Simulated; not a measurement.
How far PBE and r2SCAN part for SiC, C → I

Take SiC (space group P6_3mc, No. 186; a = 3.0941 Å, c = 10.1292 Å) as the base.

(Cell as relaxed with PBE.)

Levels (PAW, earlier PAW set): PBE (420 eV, no SOC); r2SCAN (500 eV, scalar-relativistic without spin-orbit coupling).

Each level relaxes its own structure.

```json
[
 {"base": "volume per atom", "PBE": "10.50 Å³", "r2SCAN": "10.33 Å³"},
 {"base": "lattice parameter a", "PBE": "5.847 bohr", "r2SCAN": "5.816 bohr"},
 {"base": "band gap", "PBE": "2.22 eV", "r2SCAN": "2.60 eV"}
]
```

Now apply this change: I takes the place of C on all its sites; the structure is relaxed again. At both levels it turns into silicon layers with iodine on both faces (each Si bonded to three Si and one I).

```json
[
 {"quantity": "volume per atom", "PBE": "33.16 Å³", "r2SCAN": "(withheld)"},
 {"quantity": "gap character", "PBE": "direct at Γ", "r2SCAN": "(withheld)"},
 {"quantity": "valence-band top at Γ (three highest levels, from the VBM)", "PBE": "0.00, 0.00, -0.09 eV", "r2SCAN": "(withheld)"}
]
```

Predict the r2SCAN column.


- volume per atom, r2SCAN: 31.71 Å³
- gap character, r2SCAN: direct at Γ
- valence-band top at Γ (three highest levels, from the VBM), r2SCAN: 0.00, 0.00, -0.15 eV

PBE's volume per atom lies 1.45 Å³ above r2SCAN's (4.6 %); the two agree on the gap character. Neither level is exact; r2SCAN is the comparison here, not a measurement.

With I present, leaving out spin-orbit coupling can change the band edges. Whether these cells are dynamically stable was not tested. As relaxed here, SiI is a hypothetical phase, not in the database extracts checked. SiI left the parent's tetrahedral Si–C type of network on relaxing. Its layers are held together by weak van der Waals forces, and no dispersion correction was used, so the layer spacing, and with it the volume, is uncertain at both levels.
